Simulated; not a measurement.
Sc_B+V_N in zinc-blende BN (start: the B site; N 1.57 Å away; 64-site cell, 2×2×2 shifted sampling). Calculation: PBE, PAW (plane waves to 420 eV). Total energies of the localised charge states, counted from that of charge +2, and their image corrections (point charge with alignment); the host's valence-band maximum lies at 11.049 eV on the cells' energy zero and its gap is 4.46 eV.

```json
[
 {"charge": "+2", "moment (μB)": "1.0", "E − E(first) (eV)": "0.000", "correction (eV)": "1.615"},
 {"charge": "+1", "moment (μB)": "not spin-polarised", "E − E(first) (eV)": "12.445", "correction (eV)": "0.525"},
 {"charge": "0", "moment (μB)": "1.0", "E − E(first) (eV)": "26.635", "correction (eV)": "0.000"},
 {"charge": "−1", "moment (μB)": "not spin-polarised", "E − E(first) (eV)": "41.178", "correction (eV)": "0.127"}
]
```

Task: Derive the transition levels above the valence-band maximum and say which of them are thermodynamic.

Result: A level is the Fermi energy at which two charges have equal formation energy: ε(q/q′) = [E(q′) + corr(q′) − E(q) − corr(q)] / (q − q′) − E_VBM.
ε(+2/+1) = [(12.445 + 0.525) − (0.000 + 1.615)] / 1 − 11.049 = 0.31 eV
ε(+1/0) = [(26.635 + 0.000) − (12.445 + 0.525)] / 1 − 11.049 = 2.62 eV
ε(0/−1) = [(41.178 + 0.127) − (26.635 + 0.000)] / 1 − 11.049 = 3.62 eV
Thermodynamic levels at least 0.1 eV inside the gap: (+2/+1) at 0.31 eV; (+1/0) at 2.62 eV; (0/−1) at 3.62 eV. Corrections reach 1.61 eV, so the outer levels may be off by several tenths of an eV. Charges with a result: +2, +1, 0, −1. Others weren't obtained, and one of them could lie lower, also by skipping a charge. The geometries come from one start. Flagged in the runs: a doubtful potential alignment, a strain field that reaches the edge of the cell.
